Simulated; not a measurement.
A self-consistent single point of ZnS (R3m, 2 atoms in the cell) with the unnamed code.

Method of the run: PBE (plane waves, PAW; the unnamed code).

The change in words: lattice scaled by 0.98; kpoints.mp_grid.grid: 8 8 8 → 9 9 9. Reference geometry:
```xyz
2
Lattice="0.0000 2.7185 2.7185 2.7185 0.0000 2.7185 2.7185 2.7185 0.0000" Properties=species:S:1:pos:R:3 pbc="T T T"
Zn     0.0289     0.0289     0.0289
S      1.3593     1.3593     1.3593
```

Reference input (self-consistent single point, DFT, PBE, plane waves, default PAW files): basis.ecutwfc = 420 eV; kpoints.mp_grid.grid = 8 8 8; hamiltonian.xc = pbe; hamiltonian.pseudopotentials = {kind: paw} (the program's default PAW files); scf.occupations.method = fermi_dirac; scf.occupations.width = 0.02 eV. This run's input differs from it in these lines:

Unnamed-code input:
```diff
@@ -2,5 +2,5 @@
   lattice:
-    - [0.000000, 2.718525, 2.718525]
-    - [2.718525, 0.000000, 2.718525]
-    - [2.718525, 2.718525, 0.000000]
+    - [0.000000, 2.664154, 2.664154]
+    - [2.664154, 0.000000, 2.664154]
+    - [2.664154, 2.664154, 0.000000]
   atoms:
@@ -11,3 +11,3 @@
 kpoints:
-  mp_grid: { grid: [8, 8, 8] }
+  mp_grid: { grid: [9, 9, 9] }
 hamiltonian:
```

Output (repeated stretches shortened):

```
SCF iter   1: F=—  HF=-4222.687503 eV  |F-HF|=—  |Δ(HF+E_count)|=         —  Δρ=5.83e-4  dr2=1.44e-4  ethr=1.77e-3  ⟨swp⟩=6.0  Hψ=6775  notcnv=0
all-band conjugate gradients solve this SCF's bands
preconditioner: auto → none
SCF iter   2: F=—  HF=-4222.687650 eV  |F-HF|=—  |Δ(HF+E_count)|=   1.46e-4  Δρ=5.59e-4  dr2=5.57e-5  ethr=7.99e-7  ⟨swp⟩=2.6  Hψ=2831  notcnv=0
SCF iter   3: F=—  HF=-4222.687674 eV  |F-HF|=—  |Δ(HF+E_count)|=   2.49e-5  Δρ=1.56e-4  dr2=6.90e-6  ethr=3.09e-7  ⟨swp⟩=2.0  Hψ=1773  notcnv=0
SCF iter   4: F=—  HF=-4222.687685 eV  |F-HF|=—  |Δ(HF+E_count)|=   1.09e-5  Δρ=6.63e-5  dr2=1.07e-6  ethr=3.83e-8  ⟨swp⟩=2.0  Hψ=1785  notcnv=0
SCF iter   5: F=—  HF=-4222.687688 eV  |F-HF|=—  |Δ(HF+E_count)|=   2.21e-6  Δρ=3.45e-5  dr2=2.91e-7  ethr=5.93e-9  ⟨swp⟩=2.0  Hψ=1870  notcnv=0
SCF iter   6: F=-4222.687688 eV  HF=-4222.687688 eV  |F-HF|=9.47e-9  |Δ(HF+E_count)|=   5.51e-7  Δρ=3.53e-6  dr2=1.86e-9  ethr=5.56e-10  ⟨swp⟩=5.0  Hψ=5219  notcnv=0
SCF 1 converged in 6 iterations: F = -4222.687688 eV  dr2 = 1.86e-9
Free energy (F): -4222.687688 eV
Internal energy: -4222.687688 eV  (E = F + TS)
E sigma→0 (E₀):  -4222.687688 eV
Fermi energy:    7.518148 eV
--- Forces (eV/Å), atoms counted from 1 ---
  atom   1  Zn    -0.21220725    -0.21220725    -0.21220725
  atom   2  S      0.21220944     0.21220944     0.21220944
--- Stress (GPa, compression-positive) ---
        5.246612       0.959384       0.959384
        0.959384       5.246612       0.959384
        0.959384       0.959384       5.246612
  P = ⅓ Tr σ = 5.2466 GPa (52.466 kbar)
  The stress holds the Pulay correction. Without it, at fixed plane waves, as pw.x and ABINIT print it: P = 5.1730 GPa
```

The run converged in 6 iterations. Against the reference run the free energy rises by 19.5 meV/atom, the pressure goes from 0.34 to 5.25 GPa, the largest force goes from 0.304 to 0.368 eV/Å and the gap on the mesh goes from 2.006 to 2.272 eV.

The starting cell has typed, rounded lattice constants, without a prior relaxation at this level. Its lattice was rescaled by up to half a per cent. One atom was moved a little off its site on purpose. For this run, on top of that: lattice scaled by 0.98. With a pressure of about 5 GPa the cell is away from its equilibrium volume at this level. The unnamed code's pressure includes its estimate of the finite-basis (Pulay) stress.
